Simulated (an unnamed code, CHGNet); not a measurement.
For LiNbO₃ (R-3c, No. 167; start COD 2101178; high-temperature phase), the machine-learned potential CHGNet-r²SCAN (trained on r²SCAN data) gives:

* **equilibrium lattice constant a**: 5.193 Å
* **lattice parameter c**: 13.819 Å

What does r²SCAN+rVV10 (unnamed code, PAW) give for the same quantities?


- lattice constant a: 5.171 Å (decreases by 0.4 %)
- lattice parameter c: 13.652 Å (drops by 1.2 %)

Changes are worked out from the printed values.

Unless a cell is named, each level is at its own relaxed cell (CHGNet-r²SCAN 10.76, r²SCAN+rVV10 10.54 Å³/atom).

Caveats: the relaxation could not lower the start's symmetry, so the cell can be a saddle point above a distorted one (CHGNet-r²SCAN, r²SCAN+rVV10). The unnamed code's density-functional and Hartree–Fock values are scalar-relativistic unless marked +SOC, with PAW data made under PBE.
